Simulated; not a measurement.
The parent structure is ZrS$_{2}$ in the CdI2 type structure (space group P-3m1, No. 164; a = 3.635 Å, c = 5.720 Å; layered, stacked along the Cartesian z axis). Axes: x lies along a and z along c of the hexagonal cell.

Levels (PAW): PBE-D3(BJ) (420 eV, without spin-orbit coupling); HSE06 (420 eV, no spin-orbit coupling).

Its gap is 0.66 eV with PBE-D3(BJ) and 1.42 eV with HSE06.

Now apply this change: the cell is compressed by 4.52 % along x with no lateral relaxation, atoms relaxed at fixed cell.

With PBE-D3(BJ) the gap becomes 0.30 eV.

If the HSE06 correction stayed the same, what would the HSE06 gap be, and what does the HSE06 run give?

A rigid correction of +0.76 eV gives 1.06 eV. The HSE06 run gives 1.01 eV, so the correction itself changes by -0.05 eV.

Single points use the geometry relaxed with PBE-D3(BJ). The hybrid gap comes from the SCF mesh plus the semilocal run's edge points and a few special points and is an upper bound. The cells carry an imposed strain or load. No phonon test of stability was made. A zero or small gap of ZrS2 under uniaxial strain ε_xx = −4.52 % can be the functional's error rather than a property of the material.
